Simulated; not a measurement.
ZrCl₂ (R3m, No. 160)

All values below come from LDA (plane waves, PAW).

Run with plane-wave cutoff 500 eV, 14×14×14 k mesh, gaussian smearing 0.02 eV, scalar-relativistic PAW data made under PBE.

Cell (relaxed at this level):

```cif
data_Cl6Zr3
_chemical_formula_sum 'Zr3 Cl6'
_space_group_name_H-M_alt 'R3m :H'
_space_group_IT_number 160
_space_group_name_Hall 'R 3 -2"'
_cell_length_a 3.33448
_cell_length_b 3.33448
_cell_length_c 18.87637
_cell_angle_alpha 90.000
_cell_angle_beta 90.000
_cell_angle_gamma 120.000
loop_
_atom_site_label
_atom_site_type_symbol
_atom_site_symmetry_multiplicity
_atom_site_Wyckoff_symbol
_atom_site_fract_x
_atom_site_fract_y
_atom_site_fract_z
_atom_site_occupancy
Zr1 Zr 3 a 0.00000 0.00000 0.99993 1
Cl1 Cl 3 a 0.00000 0.00000 0.57769 1
Cl2 Cl 3 a 0.00000 0.00000 0.75549 1
```
(The calculation used a cell of 3 atoms; values per cell refer to that cell.)

* **band gap**: 0.87 eV (on the SCF k mesh)

Note: the volume lies 5 % below that of the published cell.

Spin–orbit coupling is not included.
